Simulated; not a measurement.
Consider ZrS$_{2}$ in the CdI2 type structure (space group P-3m1, No. 164; a = 3.635 Å, c = 5.720 Å; layered, stacked along the Cartesian z axis). Axes: x lies along a and z along c of the hexagonal cell.

(Cell as relaxed with PBE-D3(BJ).)

Levels (PAW, earlier PAW set): PBE-D3(BJ) (420 eV, no SOC); r2SCAN+rVV10 (500 eV, spin-orbit coupling left out).

Each level relaxes its own structure.

```
base                 PBE-D3(BJ)  r2SCAN+rVV10
-------------------  ----------  ------------
volume per atom        21.82 Å³      22.85 Å³
lattice parameter a    363.5 pm      367.5 pm
band gap                0.66 eV       1.16 eV
```

Now apply this change: tensile biaxial strain of 0.21 % in the plane normal to [001], as in epitaxy on a mismatched substrate; the out-of-plane cell vector and the atoms relax.

| quantity | PBE-D3(BJ) | r2SCAN+rVV10 |
|---|---|---|
| shift of the gap caused by the change | +0.01 eV | (withheld) |
| band gap | 0.67 eV | (withheld) |
| gap character | indirect, Γ → L | (withheld) |
| smallest direct gap | 1.40 eV | (withheld) |
| shortest interatomic distance | 255.8 pm | (withheld) |

Q: What does r2SCAN+rVV10 give?

A: 
- shift of the gap caused by the change, r2SCAN+rVV10: +0.01 eV
- band gap, r2SCAN+rVV10: 1.17 eV
- gap character, r2SCAN+rVV10: indirect, K–Γ (87 % along) → L
- smallest direct gap, r2SCAN+rVV10: 1.79 eV
- shortest interatomic distance, r2SCAN+rVV10: 256.7 pm

PBE-D3(BJ)'s band gap lies 0.50 eV below r2SCAN+rVV10's; they disagree on the gap character; PBE-D3(BJ)'s smallest direct gap lies 0.39 eV below r2SCAN+rVV10's; PBE-D3(BJ)'s shortest interatomic distance lies 0.9 pm below r2SCAN+rVV10's (0.3 %); the two agree on the shift of the gap caused by the change. Neither level is exact; r2SCAN+rVV10 is the comparison here, not a measurement.

Whether these cells are dynamically stable was not tested.
